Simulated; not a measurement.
Both cells stack six double layers of cubic (diamond) silicon on six of hexagonal silicon along c, a model interface of the two polytypes. One As replaces a Si atom, in the hexagonal part in A and in the cubic part in B. We look at the energy of configuration A over configuration B. The value is E(A) − E(B).

Cell A: a periodic stack of composition Si95As, 2.32 g/cm³, with a, b and their angle held at those of Si (diamond, Fd-3m); spin state with PBE: no moments, k-point mesh 3×3×1.
```yaml
crystal:
  lattice:
    - [7.73573, 0.00000, 0.00000]
    - [-3.86787, 6.69934, 0.00000]
    - [0.00000, 0.00000, 37.82563]
  atoms:
    - { symbol: Si, position: [0.99993, 0.99997, 0.00060] }
    - { symbol: Si, position: [0.99992, 0.99996, 0.06305] }
    - { symbol: Si, position: [0.16664, 0.33336, 0.08362] }
    - { symbol: Si, position: [0.16665, 0.33335, 0.14611] }
    - { symbol: Si, position: [0.33333, 0.16667, 0.16672] }
    - { symbol: Si, position: [0.33333, 0.16667, 0.22921] }
    - { symbol: Si, position: [0.00004, 0.00002, 0.24987] }
    - { symbol: Si, position: [0.00004, 0.00002, 0.31235] }
    - { symbol: Si, position: [0.16665, 0.33335, 0.33300] }
    - { symbol: Si, position: [0.16665, 0.33335, 0.39549] }
    - { symbol: Si, position: [0.33333, 0.16667, 0.41607] }
    - { symbol: Si, position: [0.33333, 0.16667, 0.47850] }
    - { symbol: Si, position: [0.00032, 0.00016, 0.49925] }
    - { symbol: Si, position: [0.00046, 0.00023, 0.56224] }
    - { symbol: Si, position: [0.33333, 0.16667, 0.58319] }
    - { symbol: Si, position: [0.33333, 0.16667, 0.64626] }
    - { symbol: Si, position: [0.99864, 0.99932, 0.66620] }
    - { symbol: Si, position: [0.98647, 0.99323, 0.72880] }
    - { symbol: As, position: [0.33333, 0.16667, 0.74911] }
    - { symbol: Si, position: [0.33333, 0.16667, 0.81389] }
    - { symbol: Si, position: [0.99933, 0.99966, 0.83335] }
    - { symbol: Si, position: [0.00086, 0.00043, 0.89633] }
    - { symbol: Si, position: [0.33333, 0.16667, 0.91712] }
    - { symbol: Si, position: [0.33333, 0.16667, 0.98002] }
    - { symbol: Si, position: [0.00000, 0.50000, 0.00053] }
    - { symbol: Si, position: [0.00000, 0.50000, 0.06299] }
    - { symbol: Si, position: [0.16664, 0.83328, 0.08362] }
    - { symbol: Si, position: [0.16665, 0.83331, 0.14611] }
    - { symbol: Si, position: [0.33332, 0.66666, 0.16675] }
    - { symbol: Si, position: [0.33332, 0.66666, 0.22923] }
    - { symbol: Si, position: [0.00000, 0.50000, 0.24988] }
    - { symbol: Si, position: [0.00000, 0.50000, 0.31236] }
    - { symbol: Si, position: [0.16665, 0.83331, 0.33300] }
    - { symbol: Si, position: [0.16665, 0.83330, 0.39549] }
    - { symbol: Si, position: [0.33350, 0.66675, 0.41608] }
    - { symbol: Si, position: [0.33352, 0.66676, 0.47854] }
    - { symbol: Si, position: [0.00000, 0.50000, 0.49907] }
    - { symbol: Si, position: [0.00000, 0.50000, 0.56197] }
    - { symbol: Si, position: [0.33297, 0.66649, 0.58274] }
    - { symbol: Si, position: [0.33262, 0.66631, 0.64562] }
    - { symbol: Si, position: [0.00000, 0.50000, 0.66627] }
    - { symbol: Si, position: [0.00000, 0.50000, 0.72896] }
    - { symbol: Si, position: [0.33079, 0.66540, 0.75059] }
    - { symbol: Si, position: [0.33238, 0.66619, 0.81313] }
    - { symbol: Si, position: [0.00000, 0.50000, 0.83386] }
    - { symbol: Si, position: [0.00000, 0.50000, 0.89653] }
    - { symbol: Si, position: [0.33344, 0.66672, 0.91693] }
    - { symbol: Si, position: [0.33338, 0.66669, 0.97991] }
    - { symbol: Si, position: [0.50003, 0.99997, 0.00060] }
    - { symbol: Si, position: [0.50004, 0.99996, 0.06305] }
    - { symbol: Si, position: [0.66672, 0.33336, 0.08362] }
    - { symbol: Si, position: [0.66669, 0.33335, 0.14611] }
    - { symbol: Si, position: [0.83334, 0.16668, 0.16675] }
    - { symbol: Si, position: [0.83334, 0.16668, 0.22923] }
    - { symbol: Si, position: [0.49998, 0.00002, 0.24987] }
    - { symbol: Si, position: [0.49998, 0.00002, 0.31235] }
    - { symbol: Si, position: [0.66669, 0.33335, 0.33300] }
    - { symbol: Si, position: [0.66670, 0.33335, 0.39549] }
    - { symbol: Si, position: [0.83325, 0.16650, 0.41608] }
    - { symbol: Si, position: [0.83324, 0.16648, 0.47854] }
    - { symbol: Si, position: [0.49984, 0.00016, 0.49925] }
    - { symbol: Si, position: [0.49977, 0.00023, 0.56224] }
    - { symbol: Si, position: [0.83351, 0.16703, 0.58274] }
    - { symbol: Si, position: [0.83369, 0.16738, 0.64562] }
    - { symbol: Si, position: [0.50068, 0.99932, 0.66620] }
    - { symbol: Si, position: [0.50677, 0.99323, 0.72880] }
    - { symbol: Si, position: [0.83460, 0.16921, 0.75059] }
    - { symbol: Si, position: [0.83381, 0.16762, 0.81313] }
    - { symbol: Si, position: [0.50034, 0.99966, 0.83335] }
    - { symbol: Si, position: [0.49957, 0.00043, 0.89633] }
    - { symbol: Si, position: [0.83328, 0.16656, 0.91693] }
    - { symbol: Si, position: [0.83331, 0.16662, 0.97991] }
    - { symbol: Si, position: [0.50003, 0.50007, 0.00060] }
    - { symbol: Si, position: [0.50004, 0.50008, 0.06305] }
    - { symbol: Si, position: [0.66667, 0.83333, 0.08366] }
    - { symbol: Si, position: [0.66667, 0.83333, 0.14614] }
    - { symbol: Si, position: [0.83334, 0.66666, 0.16675] }
    - { symbol: Si, position: [0.83334, 0.66666, 0.22923] }
    - { symbol: Si, position: [0.49998, 0.49996, 0.24987] }
    - { symbol: Si, position: [0.49998, 0.49996, 0.31235] }
    - { symbol: Si, position: [0.66667, 0.83333, 0.33295] }
    - { symbol: Si, position: [0.66667, 0.83333, 0.39543] }
    - { symbol: Si, position: [0.83325, 0.66675, 0.41608] }
    - { symbol: Si, position: [0.83324, 0.66676, 0.47854] }
    - { symbol: Si, position: [0.49984, 0.49968, 0.49925] }
    - { symbol: Si, position: [0.49977, 0.49954, 0.56224] }
    - { symbol: Si, position: [0.83351, 0.66649, 0.58274] }
    - { symbol: Si, position: [0.83369, 0.66631, 0.64562] }
    - { symbol: Si, position: [0.50068, 0.50136, 0.66620] }
    - { symbol: Si, position: [0.50677, 0.51353, 0.72880] }
    - { symbol: Si, position: [0.83460, 0.66540, 0.75059] }
    - { symbol: Si, position: [0.83381, 0.66619, 0.81313] }
    - { symbol: Si, position: [0.50034, 0.50067, 0.83335] }
    - { symbol: Si, position: [0.49957, 0.49914, 0.89633] }
    - { symbol: Si, position: [0.83328, 0.66672, 0.91693] }
    - { symbol: Si, position: [0.83331, 0.66669, 0.97991] }
```

Cell B: a periodic stack of composition Si95As, 2.32 g/cm³, with a, b and their angle held at those of Si (diamond, Fd-3m); spin state with PBE: no moments, k-point mesh 3×3×1.
```
CELL_PARAMETERS angstrom
      7.73573     0.00000     0.00000
     -3.86787     6.69934     0.00000
      0.00000     0.00000    37.82540
ATOMIC_POSITIONS crystal
  Si 0.00011 0.00005 0.00102
  Si 0.99932 0.99966 0.06345
  Si 0.16666 0.33334 0.08357
  Si 0.15991 0.34009 0.14576
  As 0.33333 0.16667 0.16607
  Si 0.33333 0.16667 0.23043
  Si 0.99912 0.99956 0.24962
  Si 0.00078 0.00039 0.31212
  Si 0.16658 0.33342 0.33268
  Si 0.16674 0.33326 0.39514
  Si 0.33333 0.16667 0.41573
  Si 0.33333 0.16667 0.47813
  Si 0.00003 0.00002 0.49879
  Si 0.00002 0.00001 0.56176
  Si 0.33333 0.16667 0.58256
  Si 0.33333 0.16667 0.64548
  Si 0.99999 0.00000 0.66631
  Si 0.00000 0.00000 0.72925
  Si 0.33333 0.16667 0.75007
  Si 0.33333 0.16667 0.81301
  Si 0.00007 0.00003 0.83384
  Si 0.00007 0.00003 0.89677
  Si 0.33333 0.16667 0.91751
  Si 0.33333 0.16667 0.98044
  Si 0.00000 0.50000 0.00103
  Si 0.00000 0.50000 0.06349
  Si 0.16666 0.83332 0.08357
  Si 0.15991 0.81981 0.14576
  Si 0.33555 0.66778 0.16741
  Si 0.33252 0.66626 0.22954
  Si 0.00000 0.50000 0.25004
  Si 0.00000 0.50000 0.31234
  Si 0.16658 0.83317 0.33268
  Si 0.16674 0.83349 0.39514
  Si 0.33362 0.66681 0.41560
  Si 0.33347 0.66674 0.47806
  Si 0.00000 0.50000 0.49871
  Si 0.00000 0.50000 0.56170
  Si 0.33326 0.66663 0.58255
  Si 0.33327 0.66664 0.64548
  Si 0.00000 0.50000 0.66632
  Si 0.00000 0.50000 0.72926
  Si 0.33332 0.66666 0.75008
  Si 0.33334 0.66667 0.81302
  Si 0.00000 0.50000 0.83382
  Si 0.00000 0.50000 0.89673
  Si 0.33320 0.66660 0.91751
  Si 0.33329 0.66664 0.98048
  Si 0.49995 0.00005 0.00102
  Si 0.50034 0.99966 0.06345
  Si 0.66668 0.33334 0.08357
  Si 0.68019 0.34009 0.14576
  Si 0.83222 0.16445 0.16741
  Si 0.83374 0.16748 0.22954
  Si 0.50044 0.99956 0.24962
  Si 0.49961 0.00039 0.31212
  Si 0.66683 0.33342 0.33268
  Si 0.66651 0.33326 0.39514
  Si 0.83319 0.16638 0.41560
  Si 0.83326 0.16653 0.47806
  Si 0.49998 0.00002 0.49879
  Si 0.49999 0.00001 0.56176
  Si 0.83337 0.16674 0.58255
  Si 0.83336 0.16673 0.64548
  Si 0.50000 0.00000 0.66631
  Si 0.50000 0.00000 0.72925
  Si 0.83334 0.16668 0.75008
  Si 0.83333 0.16666 0.81302
  Si 0.49997 0.00003 0.83384
  Si 0.49997 0.00003 0.89677
  Si 0.83340 0.16680 0.91751
  Si 0.83336 0.16671 0.98048
  Si 0.49995 0.49989 0.00102
  Si 0.50034 0.50068 0.06345
  Si 0.66667 0.83333 0.08401
  Si 0.66667 0.83333 0.14634
  Si 0.83222 0.66778 0.16741
  Si 0.83374 0.66626 0.22954
  Si 0.50044 0.50088 0.24962
  Si 0.49961 0.49922 0.31212
  Si 0.66667 0.83333 0.33240
  Si 0.66667 0.83333 0.39495
  Si 0.83319 0.66681 0.41560
  Si 0.83326 0.66674 0.47806
  Si 0.49998 0.49997 0.49879
  Si 0.49999 0.49998 0.56176
  Si 0.83337 0.66663 0.58255
  Si 0.83336 0.66664 0.64548
  Si 0.50000 0.50001 0.66631
  Si 0.50000 0.50000 0.72925
  Si 0.83334 0.66666 0.75008
  Si 0.83333 0.66667 0.81302
  Si 0.49997 0.49993 0.83384
  Si 0.49997 0.49993 0.89677
  Si 0.83340 0.66660 0.91751
  Si 0.83336 0.66664 0.98048
```

Plane-wave PAW calculations with the program, its default PAW set, cutoff 420 eV, 500 eV for r2SCAN. The structures are at rest with PBE, within the held lattices; other levels are single points on them. Neutral cells; Fermi-Dirac smearing of at most 0.05 eV in the solids, energies taken to zero width. The lattices are those relaxed with PBE or held as stated, so at other levels the solids can be strained, which adds to the spread. Larger cells are relaxed from a start prepared with the learned potential CHGNet, on a coarser mesh till forces fall under 0.03 eV/Å, which some starts already meet. A dispersion term (D3(BJ), or D4 for r2SCAN) was computed beside these levels and is taken off wherever the name lacks it. The PAW files were made for PBE and serve at the other functionals too. Space groups of crystals are read within 0.01 Å. No zero-point or thermal terms. The structures are the rest points that the relaxations reached, not proven lowest. Values are for these cell sizes. The state moves with the level: A has a net moment of 0.4 μB with r2SCAN and 0.0 μB with PBE. Cell A has symmetry P3m1 within 0.02 Å and got no random move, so less symmetric positions, which may lie lower, weren't tried. Cell B has symmetry P3m1 within 0.02 Å and got no random move, so less symmetric positions, which may lie lower, weren't tried.

Task: What is the computed value (PBE)?

Result: -0.04 eV for A less B, too close to call.

Task: How does the value move with the functional?

Result: 
| Method | value (eV) | less PBE |
|---|---|---|
| r2SCAN | -0.04 | 0.00 |

The levels shown span only 0.00 eV, too little to tell them apart.
